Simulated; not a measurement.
Au interstitial in beta tin

Calculation: PBE, PAW (plane waves to 420 eV). Cell and caveats: 32-site cell; 5×5×3 Γ-centred k-points; start: void with 5Sn nearest; no spin–orbit coupling; energies good to tenths of an eV; the relaxation kept the symmetry of the starting site; relaxed from one start, so a lower configuration may exist.

Neighbours after relaxation, in Å: of the Au atom: Sn 2.72, Sn 2.72, Sn 2.73, Sn 2.80, Sn 2.80, Sn 3.10, Sn 3.10.

Formation energies E_f are those of the neutral cell. Chemical conditions: host crystal and elements as references (Δμ(Au) = 0.00 eV; Au taken from its element, since no compound that bounds it was computed at this level; only phases computed here count, gases as isolated molecules at 0 K). Reference phases: Au: fcc Au.

The name describes the start; the neighbours show where the added atom ended.

```tsv
charge	moment (μB)	largest move off a lattice site (Å)	E_f, host crystal and elements as references (eV)
0	not spin-polarised	0.49	0.31
```
